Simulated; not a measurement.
The reference is PbS in the rock salt structure (space group Fm-3m, No. 225; a = 6.009 Å).

Levels (PAW): PBE (420 eV, no spin-orbit coupling); r2SCAN (500 eV, without spin-orbit coupling); HSE06 (420 eV, no spin-orbit coupling); PBE+SOC (420 eV, noncollinear with spin-orbit coupling).

One geometry, relaxed with PBE, under each level:

```tsv
level	band gap	lowest conduction level above the VBM at special points	electron mass	hole mass	pressure
PBE	0.49 eV	L 0.49 eV; W 2.24 eV; U 3.36 eV; K 3.36 eV	0.16 mₑ (at L)	0.19 mₑ along k, 0.13 mₑ across (at L)	0.00 GPa
r2SCAN	[?]	[?]	[?]	[?]	[?]
HSE06	0.94 eV	L 0.94 eV; W 2.82 eV; U 3.99 eV; Γ 5.96 eV	–	–	–
PBE+SOC	zero	–	–	–	-0.3 GPa
```

Problem. Give the withheld r2SCAN results.

Solution. 
- r2SCAN, band gap: 0.75 eV
- r2SCAN, lowest conduction level above the VBM at special points: L 0.75 eV; W 2.52 eV; U 3.65 eV; K 3.65 eV
- r2SCAN, electron mass: 0.20 mₑ along k, 0.17 mₑ across (at L)
- r2SCAN, hole mass: 0.25 mₑ along k, 0.13 mₑ across (at L)
- r2SCAN, pressure: -0.96 GPa

Single points use the geometry relaxed with PBE. Their cutoffs differ, which shifts pressures a little. The hybrid gap comes from the SCF mesh plus the semilocal run's edge points and a few special points and is an upper bound. The spin-orbit shifts are approximate. Spin-orbit coupling, missing from the scalar runs, can matter with Pb. Masses are band curvatures over ±0.01 Å⁻¹ around the edge. Along k means along the line from Γ to the band edge. No phonon test of stability was made. Gaps under 0.05 eV, about the width of the smearing, are given as zero. A zero or small gap of PbS can be the functional's error rather than a property of the material.
